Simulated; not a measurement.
A 55-atom cell of N interstitial in tetragonal WSi2, charge 0, off equilibrium (a step of a relaxation). All values below come from PBE, PAW (plane waves to 420 eV). 4×4×4 shifted k-points, no spin polarisation. The relaxation began from host sites. No random moves were made, so the site's symmetry is held. Other starts of this defect can end lower.

```
55
Lattice="9.688 0.000 0.000 0.000 9.688 0.000 0.000 0.000 7.868" Properties=species:S:1:pos:R:3 pbc="T T T"
W      0.000    -0.097    -0.051
W      1.712     1.615     3.984
Si     0.000    -0.203     2.596
Si     0.000     0.032     5.212
Si     1.818     1.615     1.337
Si     1.583     1.615     6.589
W      0.000     3.326    -0.051
W      1.621     4.856     3.930
Si     0.000     3.432     2.596
Si     0.000     3.197     5.212
Si     1.639     4.858     1.280
Si     1.610     4.843     6.548
W      0.000     6.458     0.000
W      1.621     8.061     3.930
Si     0.000     6.458     2.633
Si     0.000     6.458     5.245
Si     1.639     8.059     1.280
Si     1.610     8.074     6.548
W      3.241    -0.006     0.004
W      4.844     1.615     3.934
Si     3.244    -0.024     2.654
Si     3.228     0.005     5.254
Si     4.844     1.615     1.301
Si     4.844     1.615     6.557
W      3.241     3.235     0.004
W      4.844     4.849     3.945
Si     3.244     3.253     2.654
Si     3.228     3.224     5.254
Si     4.844     4.854     1.299
Si     4.844     4.856     6.551
W      3.234     6.458    -0.012
W      4.844     8.068     3.945
Si     3.240     6.458     2.635
Si     3.242     6.458     5.250
Si     4.844     8.062     1.299
Si     4.844     8.060     6.551
W      6.446    -0.006     0.004
W      7.976     1.615     3.984
Si     6.444    -0.024     2.654
Si     6.460     0.005     5.254
Si     7.870     1.615     1.337
Si     8.105     1.615     6.589
W      6.446     3.235     0.004
W      8.067     4.856     3.930
Si     6.444     3.253     2.654
Si     6.460     3.224     5.254
Si     8.049     4.858     1.280
Si     8.078     4.843     6.548
W      6.453     6.458    -0.012
W      8.067     8.061     3.930
Si     6.448     6.458     2.635
Si     6.446     6.458     5.250
Si     8.049     8.059     1.280
Si     8.078     8.074     6.548
N      0.000     1.615     1.967
```

Problem. Which atoms (counted from 1) feel the largest forces, and how much energy is released by the end of this relaxation?

Solution. 
| atom | Fx | Fy | Fz | size (eV/Å) |
|---|---|---|---|---|
| Si3 | 0.00 | -0.07 | 0.19 | 0.20 |
| Si5 | 0.07 | 0.00 | -0.19 | 0.20 |
| Si9 | 0.00 | 0.07 | 0.19 | 0.20 |
| Si41 | -0.07 | 0.00 | -0.19 | 0.20 |
Relaxation lowers the energy by 0.030 eV.
